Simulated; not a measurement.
bcc Mo (0 0 1) on diamond (0 0 1) (film strained to the substrate, started from cuts of the bulks and a machine-learned relaxation; slabs C128 and Mo30)

A periodic stack without vacuum, bcc Mo (0 0 1) on diamond (0 0 1) (film strained to the substrate, started from cuts of the bulks and a machine-learned relaxation; slabs C128 and Mo30): substrate slab C128, film Mo30, surface cells [[0, -2], [4, 2]] and [[-2, 1], [-1, -2]], film strained by +1.1 and +1.1 %, outermost planes C/C and Mo/Mo. In the relaxed structure the outermost carbon atoms on both faces have paired into dimers.

The start was prepared with a machine-learned potential, and the result is one local minimum, with the in-plane cell held and forces under 0.04 eV/Å; the film can end far from its bulk form.

Calculation: PBE (plane waves to 420 eV, PAW). Scalar-relativistic, without spin–orbit coupling; the runs are not spin-polarised; PBE gaps are too small against experiment. Its k-point mesh 4×4×1, Fermi–Dirac width 0.05 eV.

* **interface area**: 51.0 Å²
* **period**: 24.63 Å
* **heights between the nearest atoms of the two slabs at the two interfaces**: 1.71 and 1.72 Å
* **C–Mo contacts across the interfaces within 1.22 times the sum of covalent radii**: 28, mean 2.40 Å
* **hole barrier (PBE)**: 0.52 eV
* **electron barrier (PBE)**: 3.61 eV

```yaml
crystal:
  lattice:
    - [7.14298, -0.00031, -0.04256]
    - [-0.00019, 7.14261, -0.08358]
    - [-0.73802, 1.20269, 24.61901]
  atoms:
    - { symbol: C, position: [0.48675, 0.97122, 0.06962] }
    - { symbol: C, position: [0.00154, 0.95051, 0.06785] }
    - { symbol: C, position: [0.73407, 0.22164, 0.06789] }
    - { symbol: C, position: [0.24936, 0.20053, 0.06963] }
    - { symbol: C, position: [0.49874, 0.45256, 0.06751] }
    - { symbol: C, position: [0.98457, 0.47090, 0.06825] }
    - { symbol: C, position: [0.75112, 0.70117, 0.06824] }
    - { symbol: C, position: [0.23687, 0.71978, 0.06753] }
    - { symbol: C, position: [0.56013, 0.14109, 0.03497] }
    - { symbol: C, position: [0.16723, 0.03952, 0.03498] }
    - { symbol: C, position: [0.82121, 0.38627, 0.03677] }
    - { symbol: C, position: [0.39910, 0.29505, 0.03639] }
    - { symbol: C, position: [0.65558, 0.54455, 0.03426] }
    - { symbol: C, position: [0.07179, 0.63615, 0.03428] }
    - { symbol: C, position: [0.90673, 0.79369, 0.03678] }
    - { symbol: C, position: [0.32878, 0.88515, 0.03641] }
    - { symbol: C, position: [0.25235, 0.95083, 0.14389] }
    - { symbol: C, position: [0.75274, 0.95186, 0.13911] }
    - { symbol: C, position: [0.50221, 0.20196, 0.14390] }
    - { symbol: C, position: [0.00058, 0.20220, 0.13910] }
    - { symbol: C, position: [0.25161, 0.45200, 0.13906] }
    - { symbol: C, position: [0.75162, 0.45140, 0.14351] }
    - { symbol: C, position: [0.50172, 0.70213, 0.13906] }
    - { symbol: C, position: [0.00282, 0.70150, 0.14351] }
    - { symbol: C, position: [0.37308, 0.08072, 0.10992] }
    - { symbol: C, position: [0.87189, 0.08187, 0.10085] }
    - { symbol: C, position: [0.62069, 0.33151, 0.10873] }
    - { symbol: C, position: [0.12076, 0.33116, 0.10162] }
    - { symbol: C, position: [0.37195, 0.58194, 0.10096] }
    - { symbol: C, position: [0.87292, 0.58082, 0.10915] }
    - { symbol: C, position: [0.62327, 0.83249, 0.10163] }
    - { symbol: C, position: [0.12509, 0.83025, 0.10873] }
    - { symbol: C, position: [0.51268, 0.94085, 0.21400] }
    - { symbol: C, position: [0.00951, 0.94405, 0.21403] }
    - { symbol: C, position: [0.76245, 0.19090, 0.21408] }
    - { symbol: C, position: [0.25927, 0.19414, 0.21394] }
    - { symbol: C, position: [0.50938, 0.44430, 0.21402] }
    - { symbol: C, position: [0.01230, 0.44089, 0.21392] }
    - { symbol: C, position: [0.75963, 0.69411, 0.21386] }
    - { symbol: C, position: [0.26259, 0.69068, 0.21408] }
    - { symbol: C, position: [0.63347, 0.07068, 0.17779] }
    - { symbol: C, position: [0.12948, 0.07351, 0.17775] }
    - { symbol: C, position: [0.88225, 0.32028, 0.17773] }
    - { symbol: C, position: [0.37989, 0.32418, 0.17784] }
    - { symbol: C, position: [0.62971, 0.57383, 0.17767] }
    - { symbol: C, position: [0.13319, 0.57041, 0.17770] }
    - { symbol: C, position: [0.88066, 0.82393, 0.17769] }
    - { symbol: C, position: [0.38306, 0.82001, 0.17788] }
    - { symbol: C, position: [0.26989, 0.93341, 0.28630] }
    - { symbol: C, position: [0.77008, 0.93306, 0.28672] }
    - { symbol: C, position: [0.51975, 0.18340, 0.28630] }
    - { symbol: C, position: [0.02013, 0.18313, 0.28672] }
    - { symbol: C, position: [0.27006, 0.43305, 0.28672] }
    - { symbol: C, position: [0.76990, 0.43347, 0.28628] }
    - { symbol: C, position: [0.52021, 0.68315, 0.28672] }
    - { symbol: C, position: [0.01981, 0.68337, 0.28629] }
    - { symbol: C, position: [0.39028, 0.06306, 0.24990] }
    - { symbol: C, position: [0.89065, 0.06267, 0.25063] }
    - { symbol: C, position: [0.64023, 0.31311, 0.24996] }
    - { symbol: C, position: [0.14050, 0.31268, 0.25055] }
    - { symbol: C, position: [0.39067, 0.56267, 0.25065] }
    - { symbol: C, position: [0.89029, 0.56307, 0.24987] }
    - { symbol: C, position: [0.64079, 0.81268, 0.25055] }
    - { symbol: C, position: [0.14036, 0.81300, 0.24996] }
    - { symbol: C, position: [0.52865, 0.92421, 0.35872] }
    - { symbol: C, position: [0.02909, 0.92389, 0.35931] }
    - { symbol: C, position: [0.77878, 0.17421, 0.35862] }
    - { symbol: C, position: [0.27915, 0.17381, 0.35940] }
    - { symbol: C, position: [0.52922, 0.42378, 0.35930] }
    - { symbol: C, position: [0.02894, 0.42421, 0.35872] }
    - { symbol: C, position: [0.77918, 0.67383, 0.35936] }
    - { symbol: C, position: [0.27879, 0.67422, 0.35864] }
    - { symbol: C, position: [0.64923, 0.05374, 0.32255] }
    - { symbol: C, position: [0.14964, 0.05352, 0.32298] }
    - { symbol: C, position: [0.89939, 0.30384, 0.32255] }
    - { symbol: C, position: [0.39955, 0.30342, 0.32298] }
    - { symbol: C, position: [0.64970, 0.55349, 0.32297] }
    - { symbol: C, position: [0.14931, 0.55376, 0.32255] }
    - { symbol: C, position: [0.89956, 0.80348, 0.32297] }
    - { symbol: C, position: [0.39936, 0.80384, 0.32255] }
    - { symbol: C, position: [0.28877, 0.91297, 0.43158] }
    - { symbol: C, position: [0.78637, 0.91689, 0.43139] }
    - { symbol: C, position: [0.53972, 0.16306, 0.43160] }
    - { symbol: C, position: [0.03624, 0.16650, 0.43156] }
    - { symbol: C, position: [0.28718, 0.41661, 0.43154] }
    - { symbol: C, position: [0.78955, 0.41270, 0.43142] }
    - { symbol: C, position: [0.53598, 0.66618, 0.43147] }
    - { symbol: C, position: [0.03997, 0.66338, 0.43152] }
    - { symbol: C, position: [0.40981, 0.04278, 0.39541] }
    - { symbol: C, position: [0.90684, 0.04622, 0.39519] }
    - { symbol: C, position: [0.66007, 0.29259, 0.39524] }
    - { symbol: C, position: [0.15715, 0.29601, 0.39534] }
    - { symbol: C, position: [0.40699, 0.54599, 0.39518] }
    - { symbol: C, position: [0.91018, 0.54275, 0.39532] }
    - { symbol: C, position: [0.65677, 0.79604, 0.39526] }
    - { symbol: C, position: [0.15993, 0.79284, 0.39525] }
    - { symbol: C, position: [0.54619, 0.90441, 0.50764] }
    - { symbol: C, position: [0.04434, 0.90671, 0.50053] }
    - { symbol: C, position: [0.79751, 0.15498, 0.50831] }
    - { symbol: C, position: [0.29648, 0.15609, 0.50013] }
    - { symbol: C, position: [0.54878, 0.40537, 0.50053] }
    - { symbol: C, position: [0.04869, 0.40574, 0.50765] }
    - { symbol: C, position: [0.79635, 0.65611, 0.49935] }
    - { symbol: C, position: [0.29751, 0.65500, 0.50841] }
    - { symbol: C, position: [0.66772, 0.03477, 0.47020] }
    - { symbol: C, position: [0.16661, 0.03542, 0.46576] }
    - { symbol: C, position: [0.91785, 0.28488, 0.47021] }
    - { symbol: C, position: [0.41780, 0.28549, 0.46576] }
    - { symbol: C, position: [0.66724, 0.53489, 0.46537] }
    - { symbol: C, position: [0.16884, 0.53469, 0.47017] }
    - { symbol: C, position: [0.91708, 0.78606, 0.46537] }
    - { symbol: C, position: [0.41667, 0.78504, 0.47017] }
    - { symbol: C, position: [0.26274, 0.94315, 0.57247] }
    - { symbol: C, position: [0.84076, 0.85163, 0.57285] }
    - { symbol: C, position: [0.51389, 0.19230, 0.57498] }
    - { symbol: C, position: [0.09761, 0.10078, 0.57502] }
    - { symbol: C, position: [0.34832, 0.35057, 0.57254] }
    - { symbol: C, position: [0.77042, 0.44180, 0.57290] }
    - { symbol: C, position: [0.60916, 0.59586, 0.57430] }
    - { symbol: C, position: [0.00227, 0.69735, 0.57424] }
    - { symbol: C, position: [0.41831, 0.03572, 0.54101] }
    - { symbol: C, position: [0.93257, 0.01712, 0.54176] }
    - { symbol: C, position: [0.67074, 0.28432, 0.54175] }
    - { symbol: C, position: [0.18486, 0.26600, 0.54105] }
    - { symbol: C, position: [0.43535, 0.51520, 0.54137] }
    - { symbol: C, position: [0.92010, 0.53631, 0.53964] }
    - { symbol: C, position: [0.68268, 0.76561, 0.53964] }
    - { symbol: C, position: [0.16786, 0.78640, 0.54137] }
    - { symbol: Mo, position: [0.51759, 0.73735, 0.70898] }
    - { symbol: Mo, position: [0.72033, 0.32241, 0.70930] }
    - { symbol: Mo, position: [0.12773, 0.52386, 0.70891] }
    - { symbol: Mo, position: [0.32265, 0.13061, 0.70838] }
    - { symbol: Mo, position: [0.92486, 0.93878, 0.70934] }
    - { symbol: Mo, position: [0.43117, 0.44000, 0.64959] }
    - { symbol: Mo, position: [0.61802, 0.03152, 0.64895] }
    - { symbol: Mo, position: [0.01147, 0.24444, 0.64885] }
    - { symbol: Mo, position: [0.19931, 0.83651, 0.64968] }
    - { symbol: Mo, position: [0.81475, 0.63861, 0.64463] }
    - { symbol: Mo, position: [0.53918, 0.71440, 0.83528] }
    - { symbol: Mo, position: [0.73918, 0.31568, 0.83525] }
    - { symbol: Mo, position: [0.13799, 0.51536, 0.83526] }
    - { symbol: Mo, position: [0.33878, 0.11466, 0.83706] }
    - { symbol: Mo, position: [0.93804, 0.91427, 0.83527] }
    - { symbol: Mo, position: [0.43037, 0.42183, 0.77404] }
    - { symbol: Mo, position: [0.63027, 0.02302, 0.77404] }
    - { symbol: Mo, position: [0.03148, 0.22200, 0.77402] }
    - { symbol: Mo, position: [0.23146, 0.82312, 0.77401] }
    - { symbol: Mo, position: [0.83066, 0.62266, 0.77220] }
    - { symbol: Mo, position: [0.55139, 0.70592, 0.96035] }
    - { symbol: Mo, position: [0.73853, 0.29797, 0.95966] }
    - { symbol: Mo, position: [0.15761, 0.49302, 0.96042] }
    - { symbol: Mo, position: [0.35477, 0.09876, 0.96462] }
    - { symbol: Mo, position: [0.97021, 0.90102, 0.95960] }
    - { symbol: Mo, position: [0.44897, 0.41479, 0.89998] }
    - { symbol: Mo, position: [0.65184, 0.00028, 0.90033] }
    - { symbol: Mo, position: [0.04171, 0.21366, 0.90036] }
    - { symbol: Mo, position: [0.24461, 0.79851, 0.89996] }
    - { symbol: Mo, position: [0.84675, 0.60678, 0.90087] }
```
